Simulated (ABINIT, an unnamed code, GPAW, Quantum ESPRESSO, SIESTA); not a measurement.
Os (P-1, 2 atoms in the cell) computed with different codes at matched settings

Self-consistent single point.

```xyz
2
Lattice="2.7461 0.0000 0.0000 -1.3731 2.3782 0.0000 0.0000 0.0000 4.3263" Properties=species:S:1:pos:R:3 pbc="T T T"
Os    -0.0062     1.5703     1.0963
Os     1.3792     0.8079     3.2300
```

Shared settings, as the unnamed code writes them: kpoints.mp_grid.grid = 8 8 4; scf.occupations.method = fermi_dirac; scf.occupations.width = 0.1 eV. Potentials and cutoffs stand in the table.

| code | model | pressure (GPa) | largest force (eV/Å) | cutoff |
|---|---|---|---|---|
| unnamed code | PBE, PAW files | 4.32 | 0.602 | 420 eV |
| SIESTA | GGA PBE, numerical atomic orbitals TZP, PseudoDojo PBE standard norm-conserving potentials (rewritten from UPF to PSML) | 1.55 | 0.709 | grid 350 Ry |
| ABINIT | PBE, PAW (JTH v2.0 PBE PAW) | 4.48 | 0.599 | 40 Ry |
| GPAW | PBE, GPAW PAW datasets PBE (gpaw-data 1.0.1) | 2.19 | 0.591 | 600 eV |
| Quantum ESPRESSO | PBE, GBRV 1.5 ultrasoft (PBE) pseudopotentials | 4.11 | 0.601 | 40 Ry |

On the unnamed code's run: spin-orbit coupling is off. Spin polarisation is off.

The spread over the programs that give each value: pressure within 2.93 GPa; largest force within 0.118 eV/Å.

SIESTA uses small atom-centred bases, whose incompleteness enters pressures, forces and empty levels differently from a plane-wave cutoff. The unnamed code's pressure is given at a fixed set of plane waves, as the other plane-wave codes print theirs; with its correction for the finite basis it is 4.45 GPa. In the pressure, SIESTA (by 2.66) and GPAW (by 2.03) lie more than 1 GPa from the median of the plane-wave programs. In the force vectors, SIESTA (by 0.116) lies more than 0.08 eV/Å from the median of the plane-wave programs.

On the base mesh (9 9 5) the same programs gave: the unnamed code pressure 4.35 GPa; Quantum ESPRESSO pressure 4.13 GPa; ABINIT pressure 4.52 GPa; GPAW pressure 2.17 GPa; SIESTA pressure 1.57 GPa.

The starting cell comes from a database of computed structures (which also holds hypothetical and non-ambient phases and stackings), without a prior relaxation at this level. Its atoms were displaced at random from the sites of space group no. 194.

Left out of this page: CP2K (on another mesh); Elk (not drawn, or without a comparable value); FLEUR (unsound by tests on forces, stress, charge or solver warnings).

Keys are those of the unnamed code.
